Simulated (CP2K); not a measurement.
## A cutoff ladder on ZnTe (F-43m, 2 atoms in the cell)

```xyz
2
Lattice="4.3004 0.0000 0.0000 2.1502 3.7243 0.0000 2.1502 1.2414 3.5113" Properties=species:S:1:pos:R:3 pbc="T T T"
Zn     0.0000     0.0000     0.0000
Te     2.1502     1.2414     0.8778
```

Base method: PBE, GPW, DZVP-MOLOPT-SR-GTH basis, GTH-PBE potentials (GTH_POTENTIALS) (CP2K).

Base settings: CUTOFF = 600 Ry; REL_CUTOFF = 50 Ry; SMEAR/METHOD = FERMI_DIRAC; ELECTRONIC_TEMPERATURE = 580.23 K; KPOINTS/SCHEME = MONKHORST-PACK 3 3 3; XC_FUNCTIONAL = PBE; Zn/BASIS_SET = DZVP-MOLOPT-SR-GTH; Zn/POTENTIAL = GTH-PBE-q12; Te/BASIS_SET = DZVP-MOLOPT-SR-GTH; Te/POTENTIAL = GTH-PBE-q6.

Core times come from one kind of shared machine, to one figure; runs under 30 s give none.

**Zone-centre phonons against the cutoff**

In this ladder: EPS_SCF = 1e-08; SMEAR/METHOD = default; ELECTRONIC_TEMPERATURE = default; EXTRAPOLATION = USE_GUESS; DX = 0.01 bohr.

The mesh stays at the base's, so the ladder's end is converged at best in this setting alone.

Frequencies are those of the unrelaxed cell, without the LO-TO term of polar crystals. A negative value stands for an imaginary frequency. Here it is an artefact of the coarse real-space grid, whose errors in the forces are magnified by the small displacements, and no sign that zincblende ZnTe is unstable.

Only quantities that move along the ladder and can be compared are tabulated.

```csv
CUTOFF,highest zone-centre frequency (cm⁻¹),core time / last (rough)
300 Ry,-627.2,1.0
420 Ry,175.4,1
600 Ry,220.8,1.0
900 Ry,188.0,1
```

Coarsest CUTOFF that holds the highest zone-centre frequency within 10 cm⁻¹: not settled: the last two steps still differ by 33 cm⁻¹, over half the tolerance, so the ladder does not show it.

On the base run: the starting cell has typed, rounded lattice constants, without a prior relaxation at this level. Its lattice was rescaled by up to half a per cent. Values carry the incompleteness of an atom-centred basis. In the base run, with a pressure of about 4 GPa the cell is away from its equilibrium volume at this level.
